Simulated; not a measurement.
Consider InSb (space group P3_121, No. 152; a hypothetical phase, not in the database extracts checked).

```yaml
crystal:
  lattice:
    - [4.69931, 0.00000, 0.00000]
    - [-2.34966, 4.06972, 0.00000]
    - [0.00000, 0.00000, 10.24031]
  atoms:
    - { symbol: In, position: [0.00000, 0.49440, 0.16667] }
    - { symbol: In, position: [0.50560, 0.50560, 0.50000] }
    - { symbol: In, position: [0.49440, 0.00000, 0.83333] }
    - { symbol: Sb, position: [0.00000, 0.49665, 0.66667] }
    - { symbol: Sb, position: [0.50335, 0.50335, 0.00000] }
    - { symbol: Sb, position: [0.49665, 0.00000, 0.33333] }
```

The values are results of PBE, no spin-orbit coupling, not measurements.

One change was made to it. Results:

The lattice parameter a decreases by 0.0236 bohr (8.880 bohr → 8.857 bohr); the c/a ratio stays essentially unchanged (2.179 against 2.181).

Q: Which change produced these results?
A) pressure 0.3 GPa
B) pressure 0.7 GPa
C) pressure 1.5 GPa

A: A, pressure 0.3 GPa. For comparison, the lattice parameter a in the other runs: pressure 1.5 GPa gives 8.701 bohr; pressure 0.7 GPa gives 8.826 bohr.

Load acts through the strain it causes; cell and atoms are relaxed under it. Stability against distortions was not tested. The final runs are not spin-polarised.
